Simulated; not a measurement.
# What 2 layers does to CdO

The parent structure is CdO in the rock salt structure (space group Fm-3m, No. 225; a = 4.708 Å). Axes: x, y, z lie along the cube axes.

Now apply this change: a free-standing slab of 2 layers (4 atoms, 2 a layer) is cut normal to the z axis, with 15 Å of vacuum and the in-plane cell held at bulk.

Method: r2SCAN (PAW, spin-orbit coupling left out), earlier PAW set. k-mesh 10×10×1 (Γ-centred); smearing 0.05 eV (Fermi–Dirac), for the changed cell.

| quantity | base | changed | shift |
|---|---|---|---|
| layer's space group (with vacuum) | – | P4/nmm (No. 129) | – |
| shortest interatomic distance | 2.354 Å | 2.338 Å | -0.016 Å |
| band gap (uncertain: the Fermi level lies in a band; the base alone) | 0.08 eV | 0.42 eV | +0.34 eV |
| excess energy per area of both faces (slab less bulk energy over the cell's area: twice a surface energy) (uncertain by up to 0.06 J/m²) | – | 1.53 J/m² | – |
| thickness between the outermost nuclei | – | 2.36 Å | – |

Slab and bulk use different k-meshes, which limits the precision of the excess energy. Stability against distortions was not tested. The zero or small gap of CdO can change with the level of theory.
